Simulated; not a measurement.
Surface energy of the (211) surface of rock-salt BaO in its 1x1 cell (cut with top plane Ba + O, bottom plane Ba + O), outermost plane spacing 1.14 Å in the ideal cut, worked from total energies, which count from the potentials' own zero.

Computed with PBE (plane waves to 420 eV, PAW).

Set-up: 22 atoms, Ba11O11, 11.4 Å thick at the start; mesh 7x3x1; 0.025 eV smearing; dipole correction on; all atoms relaxed; symmetry of the start imposed; no spin, no spin-orbit, no U.

| quantity | value |
|---|---|
| slab, Ba11O11 | -71711.4122 eV |
| bulk cell, BaO, on the slab's in-plane mesh | -6519.5463 eV |
| area of one face | 38.048 Å² |

### Question
What surface energy follows, as the mean over the slab's two faces?

### Answer
the slab holds N = 11 bulk cells, so E(slab) − N·E(bulk) = 3.597 eV. Divided by 2A = 76.10 Å² this is 47.3 meV/Å², and with 1 eV/Å² = 16.02 J/m², γ = 0.76 J/m².
